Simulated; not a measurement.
# Cs2AgBiBr6: pressure series

The parent structure is Cs₂AgBiBr₆ (space group Fm-3m, No. 225; a = 11.343 Å).

Cell and atoms are relaxed at each pressure.

The values are results of DFT with r2SCAN, PAW potentials and a 500 eV plane-wave cutoff, no spin-orbit coupling, not measurements.

Candidates:
(a) pressure −1 GPa
(b) pressure 9 GPa
(c) pressure 45 GPa

Before the change:

The band gap is 1.67 eV.

Order them by band gap, lowest first.

(c) pressure 45 GPa (0.25 eV), (b) pressure 9 GPa (1.24 eV), (a) pressure −1 GPa (1.76 eV)

With Bi present, leaving out spin-orbit coupling can change the band edges. Load acts through the strain it causes; cell and atoms are relaxed under it. Whether these cells are dynamically stable was not tested. No other phases were tried under pressure. A zero or small gap of Cs2AgBiBr6 under pressure 45 GPa can be the functional's error rather than a property of the material.
